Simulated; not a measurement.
Start of a relaxation of (CaO)7/(CdO)7 rock salt (110) superlattice on CaO:

```xyz
28
Lattice="3.4162 0.0000 0.0000 0.0000 4.8312 0.0000 0.0000 0.0000 23.6614" Properties=species:S:1:pos:R:3 pbc="T T T"
Ca     0.0000     0.0000     0.0000
O      0.0000     2.4156     0.0000
Ca     1.7081     2.4156     1.7081
O      1.7081     0.0000     1.7081
Ca     0.0000     0.0000     3.4162
O      0.0000     2.4156     3.4162
Ca     1.7081     2.4156     5.1243
O      1.7081     0.0000     5.1243
Ca     0.0000     0.0000     6.8324
O      0.0000     2.4156     6.8324
Ca     1.7081     2.4156     8.5405
O      1.7081     0.0000     8.5405
Ca     0.0000     0.0000    10.2486
O      0.0000     2.4156    10.2486
Cd     1.7081     2.4156    11.9387
O      1.7081     0.0000    11.9387
Cd     0.0000     0.0000    13.6108
O      0.0000     2.4156    13.6108
Cd     1.7081     2.4156    15.2829
O      1.7081     0.0000    15.2829
Cd     0.0000     0.0000    16.9550
O      0.0000     2.4156    16.9550
Cd     1.7081     2.4156    18.6271
O      1.7081     0.0000    18.6271
Cd     0.0000     0.0000    20.2992
O      0.0000     2.4156    20.2992
Cd     1.7081     2.4156    21.9713
O      1.7081     0.0000    21.9713
```

These are PBE (plane waves to 420 eV, PAW) values and carry that method's errors. Spin–orbit coupling is left out. Its k-point mesh 9×7×2, Fermi–Dirac width 0.01 eV.

Held fixed: cell quantities a, b, angles; free forces relaxed under 0.02 eV/Å.

What does it relax into, and how much energy is released?

The energy falls by 0.039 eV, and the end has space group Pmmm, which the start had and the run cannot lower.

```xyz
28
Lattice="3.4162 0.0000 0.0000 0.0000 4.8312 0.0000 0.0000 0.0000 23.5491" Properties=species:S:1:pos:R:3 pbc="T T T"
Ca     0.0000     0.0000    -0.0428
O      0.0000     2.4156     0.0255
Ca     1.7081     2.4156     1.6884
O      1.7081     0.0000     1.6828
Ca     0.0000     0.0000     3.3895
O      0.0000     2.4156     3.3932
Ca     1.7081     2.4156     5.1000
O      1.7081     0.0000     5.1000
Ca     0.0000     0.0000     6.8105
O      0.0000     2.4156     6.8067
Ca     1.7081     2.4156     8.5115
O      1.7081     0.0000     8.5171
Ca     0.0000     0.0000    10.2427
O      0.0000     2.4156    10.1744
Cd     1.7081     2.4156    11.8776
O      1.7081     0.0000    11.8855
Cd     0.0000     0.0000    13.5508
O      0.0000     2.4156    13.5365
Cd     1.7081     2.4156    15.2093
O      1.7081     0.0000    15.2122
Cd     0.0000     0.0000    16.8745
O      0.0000     2.4156    16.8745
Cd     1.7081     2.4156    18.5397
O      1.7081     0.0000    18.5368
Cd     0.0000     0.0000    20.1982
O      0.0000     2.4156    20.2125
Cd     1.7081     2.4156    21.8714
O      1.7081     0.0000    21.8635
```
